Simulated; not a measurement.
```xyz
16
Lattice="0.0052 4.2931 4.2948 4.2931 0.0052 4.2948 4.2983 4.2983 0.0000" Properties=species:S:1:pos:R:3 pbc="T T T"
Mg     0.0000     0.0000     0.0000
Zn     2.1491     2.1491     0.0000
Zn     2.1466     0.0026     2.1474
Zn     4.2957     2.1517     2.1474
Mg     0.0026     2.1466     2.1474
Mg     2.1517     4.2957     2.1474
Zn     2.1491     2.1491     4.2948
Mg     4.2983     4.2983     4.2948
O      2.1274     2.1709     2.1474
O      4.2761     4.3205     2.1474
O      4.2957     2.1517     4.3175
O      6.4449     4.3009     4.3175
O      2.1517     4.2957     4.2721
O      4.3009     6.4449     4.2721
O      4.3205     4.2761     6.4422
O      6.4692     6.4257     6.4422
```

The mixing enthalpy is taken against the end members in the rock salt type (which need not be the stable form of ZnO), relaxed in the same cell and mesh.

Values marked by level come from PBE (plane waves to 420 eV, PAW); HSE06 (plane waves to 420 eV, PAW). Geometries and values that name no level are of the first. Scalar-relativistic, without spin–orbit coupling; PBE gaps are too small against experiment. Its k-point mesh 4×4×4, Fermi–Dirac width 0.01 eV. HSE06 ran on meshes of its own (3×3×3); its edges and gaps are taken over the mesh and over extra points off it, mostly where PBE has its edges.

Task: Give the composition and order of this alloy cell, and its volume, bond lengths, mixing enthalpy and gap.

Result: A 16-atom cell of (Mg,Zn)O started in the rock salt structure, site fractions Mg 0.500, Zn 0.500, short-range order -0.17 in the first shell of the mixed sites (0 is random, a negative value favours unlike neighbours), space group Imma at the end, an ordered arrangement that its symmetry holds.
| Property | Value |
|---|---|
| volume per atom | 9.89 Å³ |
| Mg–O bonds | 2.136 Å on average, from 2.124 to 2.148 (24) |
| O–Zn bonds | 2.158 Å on average, from 2.147 to 2.170 (24) |
| mixing enthalpy per site of the mixed sublattice | -10 meV |
| departure of the mean lattice parameter from Vegard's line | under 0.15 %, inside the noise of the relaxations |
| PBE gap over the mesh and listed points off it | 1.69 eV |
| HSE06 gap (3×3×3 mesh) | 3.46 eV |
